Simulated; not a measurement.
Al (fcc), Σ27 (115) [1-10] symmetric tilt. One Mg atom replaces one Al atom in a bicrystal of 44 atoms (one solute to 42 Å² of one boundary, a high coverage); atoms relaxed, cell held. Energies count from the site farthest from both boundaries, which lies only 4.1 Å away; negative means that the solute is drawn to the site. The cell is neutral. k-points: Γ-centred 2×11×2 mesh; occupations: Fermi-Dirac, 0.10 eV; spin polarisation not allowed. Spin-orbit coupling is left out.

Sites tried, by distance from the nearest boundary plane (Å): 0.14, 0.14, 1.22, 1.22.

Question: Does Mg segregate by PBE, and with what energy at each site?

Answer: 0.14 Å: 0.08 eV; 0.14 Å: 0.08 eV; 1.22 Å: -0.19 eV; 1.22 Å: -0.19 eV. The most favoured site tried binds it by 0.19 eV.
